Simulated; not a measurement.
Terminations of the (10-11) face of alpha Ga2O3 (a metastable polymorph) against the chemical potential of O. Δμ(O) runs from -2.99 eV (Ga-rich) to 0 (O-rich), a span set by the bulk's formation energy; reservoirs: alpha gallium, ½ O2(g). Values are surface energies in J/m², without vibrational terms. Labels give the top and bottom planes; other terminations than these are not in the comparison.

The numbers are results of PBE (plane waves to 420 eV, PAW), not measurements.

```tsv
Δμ(O) (eV)	O / O (stoichiometric)	Ga / Ga (excess 1.33 Ga)
-2.99	1.20	1.05
-2.39	1.20	1.44
-1.79	1.20	1.84
-1.19	1.20	2.24
-0.60	1.20	2.63
0.00	1.20	3.03
```
